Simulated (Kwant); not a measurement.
Kwant, Hückel tight-binding model, one pz orbital an atom, one spin, coherent transport at 0 K. Conductance is in e²/h.

System: π system O=Cc1ccccc1 between two chain leads. The π system is taken as planar. Atoms are numbered from 0 in the order of the SMILES. Site energies (eV, carbon 0): [-3.0, 0.0, 0.0, 0.0, 0.0, 0.0, 0.0, 0.0]. Bonds (i, j, β in eV): (0,1,-3) (1,2,-3) (2,3,-3) (3,4,-3) (4,5,-3) (5,6,-3) (6,7,-3) (7,2,-3). Leads: chains of hopping −4.5 eV, joined by −1.5 eV to atoms 3 and 5.

Site energies and bond integrals are typed Hückel values.

Sweep values stay those of the base run.

One input was changed, with this effect: transmission at E = 0 0.0069 → < 1e-12.

Q: Which change was it?
A) contacts moved from atoms [3, 5] to [3, 7]
B) contacts moved from atoms [3, 5] to [4, 6]
C) contacts moved from atoms [3, 5] to [1, 5]
D) contacts moved from atoms [3, 5] to [3, 4]
E) contacts moved from atoms [3, 5] to [1, 3]
F) contacts moved from atoms [3, 5] to [3, 6]

A: B, contacts moved from atoms [3, 5] to [4, 6]
